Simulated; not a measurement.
**What strain tensor (xx, yy, zz, yz, xz, xy) = (−0.30, +0.75, −0.96, −0.90, −0.36, +1.56) % does to SnO**

The parent structure is SnO in the litharge type structure (space group P4/nmm, No. 129; a = 3.836 Å, c = 4.757 Å; layered, stacked along the Cartesian z axis). Axes: x, y, z lie along a, b, c of the conventional cell.

Perturbation: strain tensor (xx, yy, zz, yz, xz, xy) = (−0.30, +0.75, −0.96, −0.90, −0.36, +1.56) %, atoms relaxed at fixed cell.

Calculations: PBE-D3(BJ)/PAW, no spin-orbit coupling, earlier PAW set. Γ-centred 12×12×10 mesh, Fermi–Dirac width 0.05 eV.

```tsv
quantity	base	changed	shift
space group	P4/nmm (No. 129)	P-1 (No. 2)	–
shortest interatomic distance	2.241 Å	2.237 Å	-0.0031 Å
energy relative to the base (free energy F)	0 meV/atom	+5.2 meV/atom	+5.2 meV/atom
pressure (mean of the normal stresses, compression positive)	0.0 GPa	0.0 GPa	0.0 GPa
band gap	zero	zero	–
largest internal atomic displacement	–	0.018 Å	–
stress (xx, yy, zz, yz, xz, xy; compression positive) (rough)	–	(-0.1, -0.2, 0.4, 0.5, 0.2, -2.6) GPa	–
```

Cost of the whole job for the changed cell (relaxation, final SCF and bands): roughly 4 core-minutes.

Without a gap, meshes like the base's 12×12×10 leave anisotropic stresses uncertain by several tenths of a GPa, and small strain energies with them. No phonon test of stability was made. The final runs are not spin-polarised. The zero or small gap of SnO can change with the level of theory.
